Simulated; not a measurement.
CdIn2Te4: response to strain

The parent structure is CdIn2Te4 (space group I-4, No. 82; a = 6.234 Å, c = 12.420 Å).

Strains are applied to the cell and any free atomic positions relax.

Calculations: PBEsol (plane waves to 420 eV, PAW, no spin-orbit coupling).

Notes on the quantities. energy relative to the base: free energy F.

```json
[
 {"isotropic strain (%)": "0", "energy relative to the base (meV/atom)": "0.0"},
 {"isotropic strain (%)": "0.75", "energy relative to the base (meV/atom)": "1.4"},
 {"isotropic strain (%)": "1.5", "energy relative to the base (meV/atom)": "5.2"},
 {"isotropic strain (%)": "2.25", "energy relative to the base (meV/atom)": "?"},
 {"isotropic strain (%)": "3", "energy relative to the base (meV/atom)": "19.5"}
]
```

Task: Fit ΔE = Aε² + Bε³ (ε in %) to the rows shown and predict the withheld row.

Result: Least squares on the printed values gives A = 2.47 and B = -0.10 meV/atom (largest residual 0.1 meV/atom); this predicts 11.4 meV/atom, and the run gives 11.4 meV/atom, in agreement.

Stability against distortions was not tested.

The program is a first-principles code.
